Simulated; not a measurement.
A structure of tetragonal HfO2 with Y and Nb, 48 sites off equilibrium:

```
CELL_PARAMETERS angstrom
      7.20873     7.20873     0.00000
     -7.20873     7.20873     0.00000
      0.00000     0.00000     5.26406
ATOMIC_POSITIONS crystal
  Y  0.24865 0.49865 0.50727
  Nb 0.50033 0.75033 0.50143
  Hf 0.24692 0.00328 0.49236
  Hf 0.49875 0.25086 0.50128
  Hf 0.75328 0.49692 0.49236
  Hf 0.00086 0.74875 0.50128
  Hf 0.75347 0.00347 0.50643
  Hf 0.00181 0.25181 0.49728
  Hf 0.00228 0.49972 0.99991
  Hf 0.24428 0.74905 0.00119
  Hf 0.00061 0.99984 0.00004
  Hf 0.24972 0.25228 0.99991
  Hf 0.49905 0.49428 0.00119
  Hf 0.75412 0.74861 0.99937
  Hf 0.49861 0.00412 0.99937
  Hf 0.74984 0.25061 0.00004
  O  0.11594 0.36594 0.27850
  O  0.38856 0.63855 0.30540
  O  0.12256 0.87202 0.30720
  O  0.37827 0.12660 0.30778
  O  0.62202 0.37256 0.30720
  O  0.87660 0.62827 0.30778
  O  0.61980 0.86980 0.32938
  O  0.87752 0.12752 0.30941
  O  0.12425 0.37425 0.79835
  O  0.37563 0.62563 0.81808
  O  0.13275 0.88407 0.80606
  O  0.36695 0.11576 0.80597
  O  0.63407 0.38275 0.80606
  O  0.86576 0.61695 0.80597
  O  0.62692 0.87692 0.82512
  O  0.87029 0.12029 0.81004
  O  0.12564 0.62415 0.20613
  O  0.36872 0.88256 0.17216
  O  0.13195 0.11643 0.19020
  O  0.37415 0.37564 0.20613
  O  0.63256 0.61872 0.17216
  O  0.86973 0.88040 0.19321
  O  0.63040 0.11973 0.19321
  O  0.86643 0.38195 0.19020
  O  0.11505 0.63483 0.72398
  O  0.38088 0.87067 0.66834
  O  0.12181 0.12703 0.68803
  O  0.38483 0.36505 0.72398
  O  0.62067 0.63088 0.66834
  O  0.87692 0.87276 0.69345
  O  0.62276 0.12692 0.69345
  O  0.87703 0.37181 0.68803
```

Computed with PBE (plane waves to 420 eV, PAW). Scalar-relativistic, without spin–orbit coupling; the runs are not spin-polarised. Its k-point mesh 2×2×4, Fermi–Dirac width 0.01 eV.

Problem. What forces act on the atoms (eV/Å, in the order given), and what is the pressure?

Solution. 
```json
[
 {"atom": "Y1", "Fx": "0.000", "Fy": "0.183", "Fz": "0.042"},
 {"atom": "Nb2", "Fx": "0.000", "Fy": "-0.063", "Fz": "-0.182"},
 {"atom": "Hf3", "Fx": "0.223", "Fy": "-0.006", "Fz": "-0.007"},
 {"atom": "Hf4", "Fx": "0.077", "Fy": "-0.025", "Fz": "0.062"},
 {"atom": "Hf5", "Fx": "-0.223", "Fy": "-0.006", "Fz": "-0.007"},
 {"atom": "Hf6", "Fx": "-0.077", "Fy": "-0.025", "Fz": "0.062"},
 {"atom": "Hf7", "Fx": "0.000", "Fy": "-0.185", "Fz": "-0.014"},
 {"atom": "Hf8", "Fx": "0.000", "Fy": "-0.065", "Fz": "-0.007"},
 {"atom": "Hf9", "Fx": "-0.113", "Fy": "0.024", "Fz": "0.002"},
 {"atom": "Hf10", "Fx": "0.076", "Fy": "0.189", "Fz": "0.052"},
 {"atom": "Hf11", "Fx": "0.053", "Fy": "-0.063", "Fz": "-0.037"},
 {"atom": "Hf12", "Fx": "0.113", "Fy": "0.024", "Fz": "0.002"},
 {"atom": "Hf13", "Fx": "-0.076", "Fy": "0.189", "Fz": "0.052"},
 {"atom": "Hf14", "Fx": "-0.148", "Fy": "-0.092", "Fz": "0.009"},
 {"atom": "Hf15", "Fx": "0.148", "Fy": "-0.092", "Fz": "0.009"},
 {"atom": "Hf16", "Fx": "-0.053", "Fy": "-0.063", "Fz": "-0.037"},
 {"atom": "O17", "Fx": "0.000", "Fy": "0.232", "Fz": "0.024"},
 {"atom": "O18", "Fx": "0.000", "Fy": "0.256", "Fz": "0.378"},
 {"atom": "O19", "Fx": "-0.026", "Fy": "-0.062", "Fz": "-0.128"},
 {"atom": "O20", "Fx": "-0.046", "Fy": "0.101", "Fz": "-0.149"},
 {"atom": "O21", "Fx": "0.026", "Fy": "-0.062", "Fz": "-0.128"},
 {"atom": "O22", "Fx": "0.046", "Fy": "0.101", "Fz": "-0.149"},
 {"atom": "O23", "Fx": "0.000", "Fy": "-0.324", "Fz": "0.185"},
 {"atom": "O24", "Fx": "0.000", "Fy": "0.042", "Fz": "-0.130"},
 {"atom": "O25", "Fx": "0.000", "Fy": "0.062", "Fz": "-0.130"},
 {"atom": "O26", "Fx": "0.000", "Fy": "0.009", "Fz": "-0.185"},
 {"atom": "O27", "Fx": "0.012", "Fy": "0.010", "Fz": "-0.102"},
 {"atom": "O28", "Fx": "-0.048", "Fy": "-0.023", "Fz": "-0.135"},
 {"atom": "O29", "Fx": "-0.012", "Fy": "0.010", "Fz": "-0.102"},
 {"atom": "O30", "Fx": "0.048", "Fy": "-0.023", "Fz": "-0.135"},
 {"atom": "O31", "Fx": "0.000", "Fy": "0.005", "Fz": "-0.175"},
 {"atom": "O32", "Fx": "0.000", "Fy": "-0.048", "Fz": "-0.103"},
 {"atom": "O33", "Fx": "0.075", "Fy": "-0.019", "Fz": "0.114"},
 {"atom": "O34", "Fx": "-0.025", "Fy": "-0.046", "Fz": "0.222"},
 {"atom": "O35", "Fx": "0.027", "Fy": "0.033", "Fz": "0.057"},
 {"atom": "O36", "Fx": "-0.075", "Fy": "-0.019", "Fz": "0.114"},
 {"atom": "O37", "Fx": "0.025", "Fy": "-0.046", "Fz": "0.222"},
 {"atom": "O38", "Fx": "-0.021", "Fy": "-0.002", "Fz": "0.129"},
 {"atom": "O39", "Fx": "0.021", "Fy": "-0.002", "Fz": "0.129"},
 {"atom": "O40", "Fx": "-0.027", "Fy": "0.033", "Fz": "0.057"},
 {"atom": "O41", "Fx": "0.205", "Fy": "-0.059", "Fz": "-0.028"},
 {"atom": "O42", "Fx": "0.442", "Fy": "-0.039", "Fz": "-0.176"},
 {"atom": "O43", "Fx": "-0.057", "Fy": "0.001", "Fz": "0.146"},
 {"atom": "O44", "Fx": "-0.205", "Fy": "-0.059", "Fz": "-0.028"},
 {"atom": "O45", "Fx": "-0.442", "Fy": "-0.039", "Fz": "-0.176"},
 {"atom": "O46", "Fx": "0.073", "Fy": "0.024", "Fz": "0.118"},
 {"atom": "O47", "Fx": "-0.073", "Fy": "0.024", "Fz": "0.118"},
 {"atom": "O48", "Fx": "0.057", "Fy": "0.001", "Fz": "0.146"}
]
```

Pressure: 2.05 GPa.
